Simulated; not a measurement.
Base system: HgS (space group P3_221, No. 154; a = 4.140 Å, c = 9.409 Å; made of chains). Axes: x lies along a and z along c of the hexagonal cell.

Level of theory: PBEsol, no spin-orbit coupling, earlier PAW set.

Band edges are located on the Γ-centred 9×9×4 k-mesh. Strains are applied to the cell and any free atomic positions relax; under biaxial strain the out-of-plane vector relaxes too.

One change was made to it. Results:

```json
[
 {"quantity": "band gap", "base": "1.23 eV", "after": "1.58 eV"},
 {"quantity": "gap character", "base": "indirect, k = (0, 0.111, 1/4) in the run's primitive reciprocal basis → Γ", "after": "indirect, from the same k-point as in the base (by symmetry) → Γ"}
]
```

Q: Name the change that was made.
A) isotropic strain +4.10 %
B) biaxial strain +4.78 %, plane normal [001], relaxed out of plane
C) biaxial strain +0.80 %, plane normal [001], relaxed out of plane

A: B, biaxial strain +4.78 %, plane normal [001], relaxed out of plane. For comparison, the band gap in the other runs: isotropic strain +4.10 % gives 1.68 eV; biaxial strain +0.80 %, plane normal [001], relaxed out of plane gives 1.29 eV.

With Hg present, leaving out spin-orbit coupling can change the band edges. Whether these cells are dynamically stable was not tested. No dispersion term is included in the PBEsol runs.
